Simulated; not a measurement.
**GaAs: energy against volume**

GaAs (zinc blende, F-43m, 23.709 Å³/atom at rest, cube axes along x, y and z) under an equal strain ε along all three axes. PBE in a plane-wave DFT program (PAW, default set), 420 eV, 10×10×10 Γ-centred mesh, Fermi-Dirac smearing 0.05 eV; ions are relaxed within the symmetry of each cell.

Here V stands for volume and E for E less E0.

```csv
volume (Å³/atom),E less E0 (meV/atom),pressure (GPa)
21.638,?,?
22.315,17.34,4.24
22.658,9.54,3.06
23.005,4.14,1.96
23.355,1.00,0.94
23.709,0.00,0.00
24.066,1.00,-0.86
24.427,3.86,-1.67
24.792,8.52,-2.42
25.160,14.88,-3.11
```

**Question.** Fit E against V with the third-order Birch-Murnaghan form, a cubic in V^(-2/3), and predict the withheld value at V = 21.638.

**Answer.** With u = V^(-2/3) - 0.1212, the rows have u = 0.0049640, 0.0036875, 0.0024285, 0.0011902, -0.0000311, -0.0012324, -0.0024173, -0.0035860, -0.0047357. Least squares gives E = -0.007 + 32.8·u + 683440·u² + 2771523·u³. Residuals (row less fit): 0.004, -0.006, -0.003, -0.005, 0.007, 0.015, -0.008, -0.016, 0.009; standard error 0.012 (degrees of freedom: 5). Its minimum lies at u = -0.0000240, so V0 = (0.1211760)^(-3/2) = 23.71. There d²E/du² = 1366000, so B0 = (4/9) × 23.71^(-7/3) × 1366000 × 0.160218 = 60.3 GPa (the last factor turns the table's units into GPa). At the withheld row, u = 0.0075820, so E = -0.007 + 32.8 × 0.0075820 + 683440 × 0.0075820² + 2771523 × 0.0075820³ = 40.738 meV/atom. The calculation gives 40.66 meV/atom, 0.078 meV/atom below the prediction (0.2 % of the range of E with the withheld row included). The row lies outside the fitted rows, so this is an extrapolation. From the scatter of the fitted rows alone, a prediction at this place has a standard error of 0.060 meV/atom, so the miss is 1.3 times that.

This level leaves no gap over 0.05 eV at strains ε of +1.00, +1.50 and +2.00 %, where the mesh may be coarse. Other structures, which can take over under pressure, weren't tried. Rows are the converged runs of the series near zero and its far end; series whose fitted rows scatter by over a few per cent of the range, as at a crossing or softening among them, aren't shown in this form.
